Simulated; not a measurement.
Functionals compared on the (001) surface of beta tin in its 1x1 cell, outermost plane spacing 0.81 Å in the ideal cut, in the program (plane waves, PAW). The structure was relaxed with PBE; the other rows are single points on it. Atoms moved by up to 1.09 Å, in the middle of the slab too, so this thin slab has lost beta tin's stacking and its work functions aren't those of a bulk-like (001) surface. Cutoff 420 eV (500 eV for r2SCAN).

Set-up: 13 atoms, 9.7 Å thick at the start (thin: gaps and levels are the slab's own); mesh 7x7x1; 0.1 eV smearing; dipole correction on; all atoms relaxed; held to the start's symmetry, so lower structures may exist; no spin, no spin-orbit, no U. These notes are the PBE run's.

```csv
functional,work function of the top face (eV),rough cost of the single point
PBE,4.21,–
LDA,4.46,roughly 120 core-seconds
PBEsol,4.28,very roughly 110 core-seconds
RPBE,4.11,very roughly 120 core-seconds
r2SCAN,___,very roughly 5 core-minutes
```

Q: Complete the blanks.

A: 
- r2SCAN, work function of the top face (eV): 4.37

The program is a code for electronic structure.
